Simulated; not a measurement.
Consider HgSe in the zinc blende structure (space group F-43m, No. 216; a = 6.1328 Å). Axes: x, y, z lie along the cube axes.

Calculations: PBEsol (PAW, without spin-orbit coupling).

Before the change:

* **Volume per atom**: 28.83 Å³
* **Pressure**: 0.0 GPa

One thing is altered: tensile biaxial strain of 1.67 % in the plane normal to [111], as in epitaxy on a mismatched substrate; the out-of-plane cell vector and the atoms relax.

Q: What does the calculation give for the valley order, energy relative to the base, volume per atom and pressure after the change?

A: The valley order (the lowest conduction-band minima on the path, energy above the VBM, named in the base's zone) comes out as Γ 0.02 eV; L along [111] 0.78 eV; L along [1-1-1] 1.07 eV; the energy rises by 4.2 meV/atom; the volume per atom increases by 0.54 Å³, from 28.83 Å³ to 29.37 Å³; the pressure (mean of the normal stresses, compression positive) goes from zero to -0.9 GPa.

With Hg present, leaving out spin-orbit coupling can change the band edges. Stability against distortions was not tested. The final runs are not spin-polarised. At this level the unstrained crystal is a zero-gap semimetal, with the band edges touching at Γ. The 0.02 eV separation after the change is smaller than the smearing width (0.05 eV), so the strained crystal is at most barely gapped.
